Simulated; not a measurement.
Consider the formation energy of GaAs (NiAs type, P6₃/mmc) from the elements. Reaction: Ga (Cmce) + As (R-3m) → GaAs (NiAs type). Negative: the products are lower in energy. The value is per atom of the solid.

GaAs (NiAs type, P6₃/mmc), 4 atoms in the cell; this is a structure built by hand that this text hasn't matched to a measured one, k-point mesh 12×12×6 on the run's own vectors.
```
CELL_PARAMETERS angstrom
      3.71464     0.00000     0.00000
     -1.85732     3.21697     0.00000
      0.00000     0.00000     6.34789
ATOMIC_POSITIONS crystal
  Ga 0.00000 0.00000 0.00000
  Ga 0.00000 0.00000 0.50000
  As 0.33333 0.66667 0.25000
  As 0.66667 0.33333 0.75000
```

Ga (Cmce), 4 atoms in the cell, k-point mesh 16×16×14 on the run's own vectors. Conventional cell: a = 4.5119 Å, b = 7.6295 Å, c = 4.5072 Å, α = β = γ = 90.00°.

As (R-3m), 2 atoms in the cell, k-point mesh 12×12×12 on the run's own vectors. Conventional cell: a = 3.7838 Å, b = 3.7838 Å, c = 10.1036 Å, α = 90.00°, β = 90.00°, γ = 120.00°.

All numbers come from an electronic-structure code, plane waves with PAW, the program's default PAW set, cutoff 420 eV, 500 eV for r2SCAN. The structures are at rest with PBE+D3(BJ); other levels are single points on them. Neutral cells; Fermi-Dirac smearing of at most 0.10 eV in the solids, energies taken to zero width. The lattices are those relaxed with PBE+D3(BJ), so at other levels the solids can be strained, which adds to the spread. A dispersion term (D3(BJ), or D4 for r2SCAN) was computed beside these levels and is taken off wherever the name lacks it. Nuclei at rest; no vibrational terms.

What value does PBE give?

0.00 eV/atom, for Ga (Cmce) + As (R-3m) → GaAs (NiAs type).

List the value at the remaining levels and say how far they part.


```
Method     value (eV/atom)  less PBE
---------  ---------------  --------
r2SCAN               -0.01     -0.01
r2SCAN+D4            -0.02     -0.02
```

The levels shown span only 0.02 eV/atom, too little to tell them apart.
